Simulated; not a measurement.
## Ag2O: pressure series

Consider Ag$_{2}$O (space group Pn-3m, No. 224; a = 4.707 Å).

Cell and atoms are relaxed at each pressure.

All numbers come from PBEsol, PAW, 420 eV (no spin-orbit coupling).

Notes on the quantities. enthalpy: H = E + PV relative to the base's energy.

```
case              volume per atom       enthalpy
----------------  ---------------  -------------
base                     17.38 Å³              –
pressure −2 GPa        (withheld)  -0.22 eV/atom
pressure −1 GPa        (withheld)  -0.11 eV/atom
pressure 0.3 GPa         17.32 Å³  +0.03 eV/atom
pressure 0.7 GPa         17.24 Å³  +0.08 eV/atom
pressure 1.5 GPa         17.10 Å³  +0.16 eV/atom
pressure 3 GPa           16.84 Å³  +0.32 eV/atom
pressure 7.5 GPa         16.18 Å³  +0.78 eV/atom
pressure 10 GPa          15.88 Å³  +1.03 eV/atom
```

What belongs in the blanks?


- pressure −2 GPa, volume per atom: 17.80 Å³
- pressure −1 GPa, volume per atom: 17.58 Å³

A case with no gap was solved on a k-mesh chosen for an insulator, which is coarse for it. Load acts through the strain it causes; cell and atoms are relaxed under it. Stability against distortions was not tested. No other phases were tried under pressure. Ag$_{2}$O is a semiconductor with a filled Ag 4d shell; semilocal functionals such as PBEsol underestimate its gap and can close it. All final runs are without spin polarisation.
